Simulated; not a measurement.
Response to strain in Eu

Start from Eu in the bcc (W type) structure (space group Im-3m, No. 229; a = 4.450 Å; ferromagnetic; relaxed with 0.1 eV smearing). Axes: x, y, z lie along the cube axes.

Strains are applied to the cell and any free atomic positions relax; under biaxial strain the out-of-plane vector relaxes too; under stress the whole cell relaxes.

Computed with plane-wave PAW DFT at the r2SCAN level (unnamed code 500 eV), scalar-relativistic without spin-orbit coupling.

Notes on the quantities. pressure: mean of the normal stresses, compression positive.

```csv
variant,largest site moment,space group,pressure
base,7.31 μB,Im-3m (No. 229),0.0 GPa
"biaxial strain −0.51 %, plane normal [001], relaxed out of plane",7.31 μB,I4/mmm (No. 139),0.0 GPa
"biaxial strain −3.91 %, plane normal [110], relaxed out of plane",7.27 μB,Fmmm (No. 69),0.9 GPa
"biaxial strain +0.37 %, plane normal [110], relaxed out of plane",7.30 μB,Fmmm (No. 69),-0.1 GPa
isotropic strain −3.65 %,7.29 μB,Im-3m (No. 229),1.8 GPa
isotropic strain −0.63 %,7.30 μB,Im-3m (No. 229),0.3 GPa
isotropic strain +2.62 %,7.31 μB,Im-3m (No. 229),-1.0 GPa
uniaxial strain ε_zz = +0.84 %,7.31 μB,I4/mmm (No. 139),-0.1 GPa
"uniaxial stress, 3 GPa compression along x",7.29 μB,I4/mmm (No. 139),–
"uniaxial stress, 1 GPa compression along x",7.30 μB,I4/mmm (No. 139),–
```

Other magnetic orders, which the real material may have, were not ruled out. The state of the 4f shell was not checked for lower solutions. Stability under load was not tested beyond the relaxation. Under uniaxial stress, 3 GPa compression along x the cell changed shape so far that it is another structure.
